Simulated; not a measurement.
(Al,Ga)As: Al8Ga19As27

A 54-atom cell of (Al,Ga)As started in the zinc blende structure, site fractions Al 0.296, Ga 0.704, short-range order -0.01 among the nearest mixed sites of the first mixed sublattice (0 is random, a negative value favours unlike neighbours), space group P1 at the end.

The mixing enthalpy is taken against the end members in the zinc blende type, relaxed in the same cell and mesh.

The numbers are results of PBE (plane waves to 420 eV, PAW), not measurements. Scalar-relativistic, without spin–orbit coupling; PBE gaps are too small against experiment. Its k-point mesh 2×2×2 shifted by 0.5, 0.5, 0.5, Fermi–Dirac width 0.01 eV. This shifted mesh lacks the full cubic symmetry, so the slight rhombohedral shear of the cell below is mostly an artefact of the mesh, not an effect of alloying: pure AlAs and GaAs shear in the same way on it.

```
Item                                                                                                   Result
----------------------------------------------------------  -------------------------------------------------
volume per atom                                                                                      23.65 Å³
As–Ga bonds (within 1.22 times the sum of covalent radii)        2.488 Å on average, from 2.484 to 2.494 (76)
Al–As bonds (within 1.22 times the sum of covalent radii)        2.481 Å on average, from 2.477 to 2.483 (32)
mixing enthalpy per site of the mixed sublattice                                                        5 meV
departure of the mean lattice parameter from Vegard's line  under 0.15 %, inside the noise of the relaxations
PBE gap over the mesh and listed points off it                                                        0.53 eV
```

```yaml
crystal:
  lattice:
    - [-0.03280, 8.59597, 8.59408]
    - [8.59424, -0.03236, 8.59364]
    - [8.59485, 8.59614, -0.03297]
  atoms:
    - { symbol: Al, position: [0.99959, 0.99975, 0.99987] }
    - { symbol: Ga, position: [0.99996, 0.99985, 0.33312] }
    - { symbol: Ga, position: [0.99980, 0.00007, 0.66647] }
    - { symbol: Ga, position: [0.99998, 0.33305, 0.99983] }
    - { symbol: Ga, position: [0.99988, 0.33322, 0.33330] }
    - { symbol: Al, position: [0.99968, 0.33291, 0.66660] }
    - { symbol: Ga, position: [0.99990, 0.66653, 0.99997] }
    - { symbol: Ga, position: [0.99978, 0.66657, 0.33331] }
    - { symbol: Ga, position: [0.99980, 0.66646, 0.66655] }
    - { symbol: Ga, position: [0.33296, 0.00004, 0.00011] }
    - { symbol: Ga, position: [0.33316, 0.99982, 0.33313] }
    - { symbol: Ga, position: [0.33318, 0.99988, 0.66654] }
    - { symbol: Ga, position: [0.33326, 0.33307, 0.00006] }
    - { symbol: Ga, position: [0.33328, 0.33322, 0.33321] }
    - { symbol: Ga, position: [0.33311, 0.33331, 0.66652] }
    - { symbol: Al, position: [0.33307, 0.66682, 0.99985] }
    - { symbol: Al, position: [0.33323, 0.66683, 0.33293] }
    - { symbol: Ga, position: [0.33323, 0.66664, 0.66646] }
    - { symbol: Al, position: [0.66664, 0.99953, 0.00009] }
    - { symbol: Ga, position: [0.66667, 0.99977, 0.33313] }
    - { symbol: Ga, position: [0.66675, 0.99982, 0.66653] }
    - { symbol: Ga, position: [0.66662, 0.33310, 0.99999] }
    - { symbol: Ga, position: [0.66658, 0.33314, 0.33332] }
    - { symbol: Ga, position: [0.66676, 0.33308, 0.66644] }
    - { symbol: Al, position: [0.66639, 0.66685, 0.99976] }
    - { symbol: Al, position: [0.66650, 0.66686, 0.33282] }
    - { symbol: Al, position: [0.66661, 0.66663, 0.66630] }
    - { symbol: As, position: [0.08319, 0.08313, 0.08312] }
    - { symbol: As, position: [0.08351, 0.08345, 0.41683] }
    - { symbol: As, position: [0.08314, 0.08383, 0.75061] }
    - { symbol: As, position: [0.08340, 0.41671, 0.08353] }
    - { symbol: As, position: [0.08333, 0.41660, 0.41748] }
    - { symbol: As, position: [0.08317, 0.41641, 0.74985] }
    - { symbol: As, position: [0.08385, 0.75057, 0.08324] }
    - { symbol: As, position: [0.08413, 0.74989, 0.41667] }
    - { symbol: As, position: [0.08342, 0.75023, 0.75002] }
    - { symbol: As, position: [0.41747, 0.08323, 0.08321] }
    - { symbol: As, position: [0.41673, 0.08347, 0.41680] }
    - { symbol: As, position: [0.41680, 0.08352, 0.75029] }
    - { symbol: As, position: [0.41674, 0.41747, 0.08330] }
    - { symbol: As, position: [0.41663, 0.41753, 0.41664] }
    - { symbol: As, position: [0.41697, 0.41668, 0.75012] }
    - { symbol: As, position: [0.41697, 0.74957, 0.08363] }
    - { symbol: As, position: [0.41718, 0.74961, 0.41636] }
    - { symbol: As, position: [0.41727, 0.74976, 0.75055] }
    - { symbol: As, position: [0.75040, 0.08311, 0.08293] }
    - { symbol: As, position: [0.75016, 0.08349, 0.41678] }
    - { symbol: As, position: [0.74987, 0.08332, 0.75091] }
    - { symbol: As, position: [0.74998, 0.41749, 0.08330] }
    - { symbol: As, position: [0.74993, 0.41759, 0.41659] }
    - { symbol: As, position: [0.75055, 0.41725, 0.74976] }
    - { symbol: As, position: [0.74947, 0.75020, 0.08360] }
    - { symbol: As, position: [0.74971, 0.74948, 0.41710] }
    - { symbol: As, position: [0.74966, 0.74957, 0.75059] }
```
